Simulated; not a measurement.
Starting structure for a constructed model of the (0001) surface of hcp Zr, a pseudomorphic layer of Ti in the host's stacking (bottom of the slab: a bare face, its two planes held).

```
CELL_PARAMETERS angstrom
      3.23249     0.00000     0.00000
     -1.61625     2.79942     0.00000
      0.00000     0.00000    32.00000
ATOMIC_POSITIONS crystal
  Zr 0.66667 0.33333 0.25234
  Zr 0.33333 0.66667 0.33312
  Zr 0.66667 0.33333 0.41390
  Zr 0.33333 0.66667 0.49468
  Zr 0.66667 0.33333 0.57546
  Zr 0.33333 0.66667 0.65625
  Ti 0.66667 0.33333 0.74766
```

These are PBE (plane waves to 420 eV, PAW) values and carry that method's errors.

Slab: 7 atoms, 15.9 Å thick at the start; k 13x13x1, smearing 0.1 eV, dipole-corrected; 2 atoms held, the rest relaxed; held to the start's symmetry, so lower structures may exist; no spin, no spin-orbit, no U. Held atoms (counted from 1): 1, 2.

Q: Which atoms move most when this structure relaxes, how far, and what energy is gained?

A: the energy falls by 0.57 eV. It is one candidate, not shown to be the stable structure of the face. Moves over a fifth of the largest (Å, atoms counted from 1):

```
atom    Δx    Δy     Δz
----  ----  ----  -----
Ti7   0.00  0.00  -0.59
```

Path of the relaxation:

```tsv
step	E − E_final (eV)	largest force component (eV/Å)
1	0.575	1.095
2	0.244	1.013
3	0.024	0.258
4	0.012	0.144
5	0.000	0.021
6	0.000	0.007
```
